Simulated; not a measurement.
A computed series for WS2: response to strain

Base system: WS2 (space group P6_3/mmc, No. 194; a = 3.154 Å, c = 12.141 Å; layered, stacked along the Cartesian z axis). Axes: x lies along a and z along c of the hexagonal cell.

Strains are applied to the cell and any free atomic positions relax; under biaxial strain the out-of-plane vector relaxes too.

Level of theory: PBE-D3(BJ), no spin-orbit coupling.

Candidates:
(a) biaxial strain −3.00 %, plane normal [001], relaxed out of plane
(b) biaxial strain −2.40 %, plane normal [001], relaxed out of plane
(c) biaxial strain −1.80 %, plane normal [001], relaxed out of plane
(d) biaxial strain −1.20 %, plane normal [001], relaxed out of plane
(e) biaxial strain −0.60 %, plane normal [001], relaxed out of plane

Notes on the quantities. in-plane stress: mean in-plane stress (compression positive).

Problem. Order them by in-plane stress, highest first.

Solution. (a) biaxial strain −3.00 %, plane normal [001], relaxed out of plane (+10.2 GPa), (b) biaxial strain −2.40 %, plane normal [001], relaxed out of plane (+7.9 GPa), (c) biaxial strain −1.80 %, plane normal [001], relaxed out of plane (+5.8 GPa), (d) biaxial strain −1.20 %, plane normal [001], relaxed out of plane (+3.8 GPa), (e) biaxial strain −0.60 %, plane normal [001], relaxed out of plane (+1.9 GPa)

Whether these cells are dynamically stable was not tested.
